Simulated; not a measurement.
**By hand: energy of the reaction between neutral defects in AlN (wurtzite, P6₃mc)**

Subject: the energy of the reaction between neutral defects in AlN (wurtzite, P6₃mc). Reaction: cell B + Al (fcc) → cell A. The sign is products less reactants.

A: a supercell of 72 sites of AlN (wurtzite, P6₃mc) with O off the lattice sites (3 Al at 1.86 Å); partly filled levels (a metallic host or states in the gap) with PBE; spin state with PBE: net moment 2.0 μB a cell.

B: a supercell of 72 sites of AlN (wurtzite, P6₃mc) with O on an Al site (3 N at 1.89 Å); an odd number of electrons; spin state with PBE: parallel moments, net moment 1.0 μB a cell.

Method: PAW, neutral cells at 0 K with nuclei at rest, on structures from PBE. The program runs with its default PAW set. Other levels take these structures. The lattices are those relaxed with PBE, so at other levels the solids can be strained, which adds to the spread. Larger cells are relaxed from a start prepared with the learned potential CHGNet, on a coarser mesh till forces fall under 0.03 eV/Å, which some starts already meet. A dispersion term (D3(BJ), or D4 for r2SCAN) was computed beside these levels and is taken off wherever the name lacks it. No search over spin orders was made beyond those shown. Both defect cells, A and B, kept the symmetry P3m1 as they relaxed, so less symmetric positions, which may lie lower, weren't tried for either, and the reaction energy holds for these symmetric structures only.

Total energies of the cells in eV, at zero smearing width. They compare only within one column; the weights balance every element.

| cell | atoms | weight | r2SCAN | PBE+D3(BJ) |
|---|---|---|---|---|
| A: AlN:O_i | 73 | +1 | -33987.33512 | -33853.46006 |
| B: AlN:O_Al | 72 | −1 | -33440.93352 | -33310.12073 |
| Al (fcc) | 1 | −1 | -540.40590 | -537.84002 |

r2SCAN: (-33987.33512) − (-33440.93352) − (-540.40590) = -5.996 eV.

PBE+D3(BJ): (-33853.46006) − (-33310.12073) − (-537.84002) = -5.499 eV.

What follows from the r2SCAN value: Per mole of the reaction as written, -5.996 eV × 96.485 = -578.5 kJ.
